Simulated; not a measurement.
MoTe₂ (P-6m2, No. 187, 3 atoms in the cell; a single Te–Mo–Te layer with vacuum, c about 17.5 Å, not the bulk crystal; start mp-1023935; a measured phase of this formula has another space group): equilibrium lattice constant a by level of theory

No measured value is used here.

```csv
level (code),value (Å)
PBE,3.555
PBEsol,3.491
r²SCAN,3.560
HSE06,3.512
```

PBE, PBEsol, r²SCAN, HSE06: the relaxation could not lower the start's symmetry, so the cell can be a saddle point above a distorted one. The program's density-functional and Hartree–Fock values are scalar-relativistic unless marked +SOC, with PAW data made under PBE.

A start named mp-… is a Materials Project structure, which need not be a measured phase.

The program is a code for electronic structure.
